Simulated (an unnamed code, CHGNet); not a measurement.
# How the equilibrium lattice constant a of fluorite HfO2 (high-temperature phase) moves with the method

No measured value is used here.

| level (code) | value (Å) |
|---|---|
| CHGNet-r²SCAN | 5.032 |
| LDA (unnamed code) | 5.001 |
| PBE (unnamed code) | (withheld) |
| PBEsol-D3(BJ) (unnamed code) | 5.021 |
| r²SCAN+rVV10 (unnamed code) | 5.047 |

**Question.** What belongs in the gaps?

**Answer.** 
- PBE (unnamed code), value (Å): 5.097

Density-functional levels without +SOC have no spin–orbit coupling. LDA, PBE, PBEsol-D3(BJ), r²SCAN+rVV10: symmetry holds this phase in the static calculation, where it need not be a minimum. Cutoffs differ between the levels. The unnamed code's density-functional and Hartree–Fock values are scalar-relativistic unless marked +SOC, with PAW data made under PBE.

Machine-learned potentials (CHGNet-r²SCAN) are trained on DFT data: a solid inside that data is no test of them.
